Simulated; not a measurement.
## What strain tensor (xx, yy, zz, yz, xz, xy) = (+0.15, +3.41, −1.46, −1.08, −0.35, +0.72) % does to CdS

Base system: CdS in the wurtzite structure (space group P6_3mc, No. 186; a = 4.197 Å, c = 6.830 Å). Axes: x lies along a and z along c of the hexagonal cell.

Perturbation: strain tensor (xx, yy, zz, yz, xz, xy) = (+0.15, +3.41, −1.46, −1.08, −0.35, +0.72) %, atoms relaxed at fixed cell.

The values are results of DFT with PBE, PAW potentials and a 420 eV plane-wave cutoff, spin-orbit coupling left out, earlier PAW set, not measurements. Settings: 9×9×5 k-points, 0.05 eV Fermi–Dirac smearing.

The volume per atom goes up by 0.53 Å³ (26.04 Å³ → 26.57 Å³) and the space group becomes P1 (No. 1) (base: P6_3mc (No. 186)). The shortest interatomic distance grows by 0.015 Å, from 2.566 Å to 2.581 Å and the energy goes up by 6.9 meV/atom. The pressure (mean of the normal stresses, compression positive) goes from zero to -1.08 GPa and the band gap decreases by 0.08 eV (1.11 eV → 1.03 eV). The gap character remains direct at Γ and the valence-band top at Γ (three highest levels, from the VBM) goes from 0.00, 0.00, -0.04 eV to 0.00, -0.02, -0.14 eV. The stress (xx, yy, zz, yz, xz, xy; compression positive) amounts to (-1.00, -2.15, -0.08, 0.36, 0.11, -0.24) GPa.

Stability against distortions was not tested. k-point labels follow each cell's own Brillouin zone.
